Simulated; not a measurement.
Point defect N interstitial in fcc Ag

Method: PBE, PAW (plane waves to 420 eV). Details: 32-site cell; 6×6×6 shifted k-points; start: void with 4Ag nearest; not converged in cell size; the relaxation kept the symmetry of the starting site; relaxed from one start, so a lower configuration may exist.

Neighbours after relaxation, in Å: of the N atom: Ag 2.07, Ag 2.07, Ag 2.07, Ag 2.07.

Formation energies E_f are those of the neutral cell. Chemical conditions: host crystal and elements as references (Δμ(N) = 0.00 eV; N taken from its element, since no compound that bounds it was computed at this level; only phases computed here count, gases as isolated molecules at 0 K). Reference phases: N: N2 molecule in a box.

The name describes the start; the neighbours show where the added atom ended.

| charge | moment (μB) | point group | largest move off a lattice site (Å) | E_f, host crystal and elements as references (eV) |
|---|---|---|---|---|
| 0 | not spin-polarised | Td | 0.27 | 3.89 |

Point groups are those of the whole cell at tolerances of 0.03 and 0.1 Å ("near" where only the looser one holds); none is given for unsettled states.
